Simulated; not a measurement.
Functionals compared on the (001) surface of NbAs in its 1x1 cell (cut with top plane Nb, bottom plane As), outermost plane spacing 0.96 Å in the ideal cut, in the program (plane waves, PAW). The structure was relaxed with PBE; the other rows are single points on it, each with its references at the same level. Cutoff 420 eV (500 eV for r2SCAN). The surface energy is the mean of two unlike faces.

Slab: 8 atoms, As4Nb4, 9.8 Å thick at the start (thin: gaps and levels are the slab's own); k 11x11x1, smearing 0.1 eV, dipole-corrected; all atoms relaxed; held to the start's symmetry, so lower structures may exist; no spin, no spin-orbit, no U. These notes are the PBE run's.

| functional | surface energy (J/m²) | work function of the top face (eV) | rough cost of the single point |
|---|---|---|---|
| PBE | 1.95 | 3.89 | – |
| LDA | 2.30 | 4.18 | about 60 core-seconds (a rough figure) |
| PBEsol | (withheld) | (withheld) | roughly 70 core-seconds |
| RPBE | 1.79 | 3.71 | very roughly 60 core-seconds |
| r2SCAN | 2.10 | 3.88 | about 110 core-seconds (a rough figure) |

**Question.** Complete the blanks.

**Answer.** 
- PBEsol, surface energy (J/m²): 2.21
- PBEsol, work function of the top face (eV): 3.98

The program is a first-principles code.
